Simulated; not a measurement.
A stack in vacuum: Y-slab (1×1) on PtSe2 (1×1), started at antiparallel, no shift (PtSe2 octahedral (1T); facing atoms over hollows or bridges; layers strained to one cell); the local minimum reached from a spacing of 2.9 Å, and another start can end elsewhere.

The numbers are results of PBE+D3(BJ) (plane waves to 420 eV, PAW), not measurements. Scalar-relativistic, without spin–orbit coupling. Its k-point mesh 15×15×1, Fermi–Dirac width 0.05 eV. A dipole correction is on.

Problem. Predict its spacing, binding and band alignment.

Solution. 
- gap between facing atomic planes = 2.06 Å
- step of the vacuum level across the stack (top less bottom) = -1.50 eV
- in-plane strain of Y-slab against the same thin slab relaxed alone = +4.6 %
- interaction energy of the frozen layers = -131.0 meV/Å²
- interaction energy without the D3 term at this geometry = -89.3 meV/Å²
- work functions of the lower and upper faces = 4.71 and 3.20 eV
- estimate of the barrier from a rigid shift of the sheet's edges = withheld, since binding this strong or this close can mix the sheet's bands with the metal's
- work function of the free Y-slab face = 3.23 eV
- electron barrier by the Schottky–Mott rule, from the layers frozen as in the stack = -1.08 eV
